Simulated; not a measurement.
## Amorphous C48

The cell was made by melting and quenching with the CHGNet potential and then relaxed with DFT. The hot cell started wider than the set density and was brought back towards it in steps. It is the lowest in DFT energy of 2 quenches. It is a model cell: composition and starting density were chosen by hand, and all elements were melted together. The geometry includes D3(BJ) dispersion. It was annealed in between by ab initio MD, 121 steps of 1.0 fs from 2475 K.

Method: PBE-D3(BJ), scalar-relativistic without spin-orbit coupling (plane waves to 420 eV, PAW). Geometry, pressure, stress and energy are those of the PBE run. Its sampling: a 2×2×2 Γ-centred mesh; Fermi-Dirac width 0.05 eV; no spin polarisation. The levels at the Fermi energy are partly filled. A closed spacing in one fast-quenched cell at PBE doesn't show the material to be a metal.

| Property | Result |
|---|---|
| Number of atoms in the cell | 48 |
| Density (volume relaxed, with D3(BJ)) | 2.44 g/cm³ |
| Volume per atom | 8.16 Å³ |
| Pressure on a 2×2×2 Γ-centred mesh | -0.06 GPa |
| Largest force and stress component on that mesh (the relaxation ran on one k-point at (1/4, 1/4, 1/4)) | 0.61 eV/Å and 1.2 GPa |
| Energy relative to graphite (lowest mix at this level among the phases computed, not always the ambient ones) | 0.550 eV/atom |
| Gap on a 2×2×2 Γ-centred mesh (PBE) | within the smearing (under twice its width) |

Cut-offs for bonds: C-C 1.83 Å.

```json
{
  "Mean coordination of C": "3.17 (40 with 3, 8 with 4)",
  "Mean C-C bond": "1.470 Å (spread 0.079 Å, 76 counted)",
  "Bond angle at C": "mean 116.2°, spread 11.6°"
}
```

Its density started from a set value of 2.42 g/cm³. The simulated quench (nominally 1600 K/ps over its main leg) is rapid and tends to freeze in more defects than a deposited or slowly cooled glass has. Values belong to this one cell and scatter from quench to quench. Volume and shape were free in the relaxation. Stress components on the final sampling reach 1.2 GPa. On a 2×2×2 Γ-centred mesh force components of up to 0.61 eV/Å stay, since the relaxation ran on one k-point at (1/4, 1/4, 1/4).
